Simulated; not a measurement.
# CdSe (zinc blende type) under epitaxial strain on (111)

In-plane vectors held, the normal and the atoms relaxed at PBE; strains carry about 0.1 % of mesh error. Materials are held in the type named, stable or not.

Values marked by level come from PBE (plane waves to 420 eV, PAW); r2SCAN (plane waves to 500 eV, PAW); PBE with spin-orbit coupling (plane waves to 420 eV, PAW); HSE06 (plane waves to 420 eV, PAW); HSE06 with spin-orbit coupling (plane waves to 420 eV, PAW). Geometries and values that name no level are of the first. Values not marked SOC have no spin–orbit coupling; PBE gaps are too small against experiment. HSE06 ran on meshes of its own (6×6×2); its edges and gaps are taken over the mesh and over extra points off it, mostly where PBE has its edges.

| in-plane lattice of | strain a1 (%) | strain a2 (%) | strain along the normal (%) | PBE gap (eV) | HSE06 gap (eV) | HSE06+SOC gap (eV) |
|---|---|---|---|---|---|---|
| CdS | -4.35 | -4.35 | (withheld) | (withheld) | 1.31 | 1.16 |
| InP | -3.81 | -3.81 | (withheld) | 0.42 | 1.34 | 1.19 |
| HgS | -3.30 | -3.30 | +2.78 | 0.44 | 1.36 | 1.22 |
| MgSe | -3.24 | -3.24 | +2.73 | 0.44 | 1.36 | 1.22 |
| ZnTe | -0.26 | -0.26 | +0.21 | 0.49 | – | – |
| HgSe | +1.04 | +1.04 | -0.85 | 0.42 | 1.33 | 1.21 |
| MgTe | +5.07 | +5.07 | -3.93 | 0.32 | 1.09 | 1.00 |
| CdTe | +6.84 | +6.84 | -5.11 | 0.34 | 1.03 | 0.94 |

Fill in the missing entries.


- InP, strain along the normal (%): +3.19
- CdS, PBE gap (eV): 0.39
- CdS, strain along the normal (%): +3.69
